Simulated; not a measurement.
A 96-atom cell of H on the O site in monoclinic HfO2, charge −1, off equilibrium (a step of a relaxation). Computed with PBE, PAW (plane waves to 420 eV). 2×2×2 shifted k-points, no spin polarisation. The relaxation began from the geometry relaxed at the charge before, with small random moves.

```
96
Lattice="10.323 0.000 0.003 0.000 10.424 0.000 -1.800 0.000 10.552" Properties=species:S:1:pos:R:3 pbc="T T T"
Hf     1.262     0.232     1.122
Hf     0.832     2.401     3.784
Hf     3.489     2.838     1.543
Hf     2.984     4.903     4.226
O     -0.414     0.888     4.476
O      0.079     1.722     1.878
H      1.298     3.892     5.238
O      1.887     3.926     2.506
O      2.412     1.264     2.761
O      2.833     1.348     0.122
O      4.305     3.530     3.388
O      4.690     4.326     0.778
Hf     0.306     0.232     6.393
Hf    -0.095     2.377     8.998
Hf     2.594     2.795     6.725
Hf     2.158     4.983     9.431
O     -1.307     0.909     9.766
O     -0.914     1.701     7.134
O      0.559     3.881    10.392
O      1.024     3.950     7.701
O      1.472     1.261     8.040
O      1.868     1.285     5.407
O      3.335     3.509     8.678
O      3.694     4.423     6.141
Hf     1.265     5.440     1.113
Hf     0.797     7.571     3.758
Hf     3.470     8.020     1.544
Hf     3.034    10.190     4.166
O     -0.469     6.135     4.494
O      0.033     6.903     1.862
O      1.449     9.078     5.161
O      1.885     9.141     2.525
O      2.376     6.476     2.760
O      2.841     6.551     0.106
O      4.223     8.700     3.442
O      4.679     9.524     0.805
Hf     0.292     5.469     6.399
Hf    -0.107     7.604     9.021
Hf     2.579     8.065     6.819
Hf     2.127    10.215     9.460
O     -1.311     6.114     9.768
O     -0.898     6.942     7.130
O      0.536     9.089    10.431
O      0.995     9.160     7.801
O      1.460     6.481     8.029
O      1.903     6.542     5.440
O      3.329     8.717     8.720
O      3.772     9.560     6.081
Hf     6.405     0.219     1.097
Hf     5.954     2.395     3.716
Hf     8.675     2.835     1.555
Hf     8.176     4.980     4.178
O      4.744     0.900     4.471
O      5.213     1.714     1.814
O      6.590     3.872     5.171
O      7.082     3.940     2.490
O      7.555     1.262     2.753
O      7.990     1.353     0.124
O      9.410     3.517     3.456
O      9.869     4.315     0.790
Hf     5.506     0.233     6.362
Hf     5.042     2.395     9.011
Hf     7.721     2.831     6.823
Hf     7.301     4.992     9.454
O      3.860     0.886     9.745
O      4.298     1.719     7.097
O      5.718     3.866    10.426
O      6.134     3.958     7.797
O      6.630     1.267     8.047
O      7.094     1.330     5.392
O      8.497     3.505     8.716
O      8.919     4.319     6.071
Hf     6.411     5.429     1.102
Hf     5.931     7.567     3.738
Hf     8.653     8.038     1.555
Hf     8.185    10.198     4.169
O      4.729     6.062     4.463
O      5.201     6.925     1.824
O      6.585     9.078     5.148
O      7.050     9.147     2.517
O      7.532     6.484     2.759
O      7.992     6.557     0.126
O      9.400     8.704     3.450
O      9.851     9.537     0.814
Hf     5.484     5.445     6.378
Hf     5.052     7.609     9.024
Hf     7.713     8.052     6.817
Hf     7.301    10.210     9.467
O      3.857     6.114     9.745
O      4.293     6.950     7.117
O      5.714     9.088    10.439
O      6.146     9.172     7.792
O      6.626     6.489     8.049
O      7.080     6.560     5.407
O      8.496     8.729     8.716
O      8.924     9.527     6.066
```

**Question.** Which atoms (counted from 1) feel the largest forces, and how much energy is released by the end of this relaxation?

**Answer.** 
```csv
atom,Fx,Fy,Fz,size (eV/Å)
O77,0.48,0.25,0.03,0.54
Hf2,0.39,0.15,-0.13,0.43
O23,0.22,-0.04,0.35,0.41
Hf28,-0.26,0.27,0.16,0.41
```
Relaxation lowers the energy by 0.14 eV.
